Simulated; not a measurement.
The reference is CdTe in the zinc blende structure (space group F-43m, No. 216; a = 6.618 Å). Axes: x, y, z lie along the cube axes.

(Cell as relaxed with PBE.)

Levels (PAW): PBE (420 eV, spin-orbit coupling left out); r2SCAN (500 eV, no SOC).

Each level relaxes its own structure.

```csv
base,PBE,r2SCAN
volume per atom,36.23 Å³,35.25 Å³
lattice parameter a,6.618 Å,6.558 Å
band gap,0.59 eV,1.17 eV
```

Modification: a pure shear with ε_xy = ε_yx = 0.0119, atoms relaxed at fixed cell.

| quantity | PBE | r2SCAN |
|---|---|---|
| stress (xx, yy, zz, yz, xz, xy; compression positive) | (0.01, 0.01, 0.00, 0.00, 0.00, -0.44) GPa | (0.00, 0.00, -0.01, 0.00, 0.00, -0.47) GPa |
| shortest interatomic distance | 2.860 Å | 2.835 Å |
| valley order (the lowest conduction-band minima on the path, energy above the VBM, named in the base's zone) | Γ 0.53 eV; L along [1-1-1] 1.63 eV; L along [111] 1.78 eV | Γ 1.10 eV; L along [1-1-1] 2.06 eV; L along [111] 2.22 eV |
| valence-band top at Γ (three highest levels, from the VBM) | 0.00, -0.06, -0.11 eV | 0.00, -0.07, -0.12 eV |

PBE's shortest interatomic distance lies 0.025 Å above r2SCAN's (0.9 %); both order the valleys alike. Neither level is exact; r2SCAN is the comparison here, not a measurement.

With Te present, leaving out spin-orbit coupling can change the band edges. The cells carry an imposed strain or load. No phonon test of stability was made.
